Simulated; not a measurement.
## Unnamed-code run on Zr (P-3m1, 2 atoms in the cell): self-consistent single point

Computed with PBE, PAW files (plane waves; the unnamed code).

Input:

Unnamed-code input:
```yaml
crystal:
  lattice:
    - [1.623075, -2.811248, 0.000000]
    - [1.623075, 2.811248, 0.000000]
    - [0.000000, 0.000000, 5.175750]
  atoms:
    - { symbol: Zr, position: [0.333333, 0.666667, 0.259660] }
    - { symbol: Zr, position: [0.666667, 0.333333, 0.750000] }
basis:
  ecutwfc: 420.0
kpoints:
  mp_grid: { grid: [12, 12, 7] }
hamiltonian:
  xc: pbe
  pseudopotentials: { paw: { folder: ./paw }, kind: paw }
scf:
  occupations: { method: gaussian, width: 0.1 }
output:
  forces: true
  eigenvalues: true
  stress: true
```

Output, abridged:

```
WARN the atoms were moved onto the symmetric positions of the space group found under crystal.symmetry.tolerance 1.0e-5 (fractional …
WARN dft: RAYON_NUM_THREADS=1 ignored (pool sized by the plan → 1); use --threads N
Pseudopotentials: kind: paw
Pseudopotential: Zr, paw, valence charge 12
Crystal: 2 atoms, lattice volume = 47.233 Å³
Basis set: ecut = 420 eV, 941 PW (Γ), exchange–correlation on 48×48×72 points (8 copies of the dense FFT grid, shifted against one another)
Bands: 16, of which v1, the nominal top of the filled ones, is band 12 counted from 1 (11 counted from 0)
Symmetry: 12 space group operations
Space group: P-3m1 (ITA 164), of the structure as read, at distance tolerance 3.6e-5 Å
k-points: 112 of 1008
Initial density: superposition of atomic densities (chi_scale 0.1, normalization cell)
Initial wavefunctions: pseudopotential atomic-orbital guess
Eigensolver: davidson
Functional: x = pbe(κ = 0.804, μ = 0.2195149727645171), c = pbe(β = 0.06672455060314922)
SCF iter   1: F=—  HF=-8367.895466 eV  |F-HF|=—  |Δ(HF+E_count)|=         —  Δρ=2.93e-2  dr2=5.44e-1  ethr=3.10e-3  ⟨swp⟩=4.9  Hψ=7645  notcnv=0
all-band conjugate gradients solve this SCF's bands
preconditioner: auto → Kerker (q_TF=auto, 2.437 Å⁻¹)
SCF iter   2: F=—  HF=-8367.770797 eV  |F-HF|=—  |Δ(HF+E_count)|=   1.25e-1  Δρ=1.78e-2  dr2=1.94e-1  ethr=2.27e-3  ⟨swp⟩=2.0  Hψ=3088  notcnv=0  defer=7
SCF iter   3: F=—  HF=-8367.718055 eV  |F-HF|=—  |Δ(HF+E_count)|=   5.27e-2  Δρ=2.32e-3  dr2=1.79e-3  ethr=8.07e-4  ⟨swp⟩=3.0  Hψ=3546  notcnv=0  defer=7
SCF iter   4: F=—  HF=-8367.718158 eV  |F-HF|=—  |Δ(HF+E_count)|=   1.03e-4  Δρ=4.05e-4  dr2=6.78e-5  ethr=7.47e-6  ⟨swp⟩=2.0  Hψ=3119  notcnv=0  defer=7
SCF iter   5: F=—  HF=-8367.718159 eV  |F-HF|=—  |Δ(HF+E_count)|=   1.50e-6  Δρ=6.04e-5  dr2=1.34e-6  ethr=2.83e-7  ⟨swp⟩=2.0  Hψ=2200  notcnv=0  defer=7
SCF iter   6: F=-8367.718159 eV  HF=-8367.718159 eV  |F-HF|=1.55e-9  |Δ(HF+E_count)|=   9.69e-8  Δρ=1.18e-5  dr2=5.61e-8  ethr=4.17e-10  ⟨swp⟩=5.3  Hψ=8224  notcnv=0
SCF 1 converged in 6 iterations: F = -8367.718159 eV  dr2 = 5.61e-8
SCF converged after 6 iterations
Free energy (F): -8367.718159 eV
Harris-Foulkes:  -8367.718159 eV  (|F-HF|=1.55e-9)
Internal energy: -8367.706497 eV  (E = F + TS)
E sigma→0 (E₀):  -8367.712328 eV
Entropy (-TS):   -0.011663 eV (-5.831 meV/atom)
Fermi energy:    13.759825 eV
--- Per-component energies (eV) ---
  E_band       = -200.328660
  E_kinetic    = 630.469257
  E_local      = -1222.642251  (includes V_loc(G=0)·N_el)
  E_nonlocal   = 149.976538
  E_hartree    = 397.501984
  E_xc         = -308.755237
  E_vxc        = -364.755983  (∫ρ·V_xc dr)
  E_paw        = -5927.689868  (= ΣΔE_a)
  E_vpaw       = -188.377322  (= ΣTr[D̂ρ^β])
  E_aug_tail   = -0.000050  (compensation charges beyond the density's cutoff)
  E_ewald      = -2086.566869
  E_smearing   = -0.011663  (= −TS)
  E_closure    = 0.000000  (closes the sum)
  Σ components = -8367.718159   (vs F -8367.718159, Δ=0.00e0)
--- Forces (eV/Å), atoms counted from 1 ---
  atom   1  Zr     0.00000000    -0.00000000    -0.17399900
  atom   2  Zr     0.00000000     0.00000000     0.17399900
  max |Σ_I F_I| component: 2.78e-17 eV/Å
--- Stress (GPa, compression-positive) ---
       -0.857777       0.000000      -0.000000
        0.000000      -0.857777      -0.000000
       -0.000000       0.000000      -0.468727
  P = ⅓ Tr σ = -0.7281 GPa (-7.281 kbar)
  The stress holds the Pulay correction. Without it, at fixed plane waves, as pw.x and ABINIT print it: P = -0.7340 GPa
--- Band table (eV; the first three rows and the last of 112) ---
  k-point 0: bands = ["-35.1105", "-34.9637", "-13.6138", "-12.7802", "-12.7802", "-12.6499", "-12.6437", "-12.6437", "8.1245", "10.7516", "14.6006", "14.6006", "14.6610", "14.9491", "15.2640", "15.2640"]
  k-point 1: bands = ["-35.1036", "-34.9709", "-13.5694", "-12.7737", "-12.7737", "-12.7004", "-12.6504", "-12.6504", "8.2919", "10.7342", "14.4462", "14.5167", "14.5167", "14.7321", "15.1466", "15.1466"]
  k-point 2: bands = ["-35.0841", "-34.9909", "-13.4441", "-12.8394", "-12.7555", "-12.7555", "-12.6688", "-12.6688", "8.7649", "10.5919", "13.9314", "14.3592", "14.4185", "14.4185", "14.8763", "14.8763"]
  k-point 111: bands = ["-34.9476", "-34.9476", "-13.3845", "-13.3845", "-13.2061", "-13.1257", "-12.8080", "-12.8080", "12.3394", "12.3394", "12.3436", "12.6020", "13.7112", "13.7112", "15.5484", "16.0650"]
```

The run converged in 6 iterations.

The starting cell has typed, rounded lattice constants, without a prior relaxation at this level. Its lattice was rescaled by up to half a per cent. One atom was moved a little off its site on purpose. The unnamed code's pressure includes its estimate of the finite-basis (Pulay) stress.
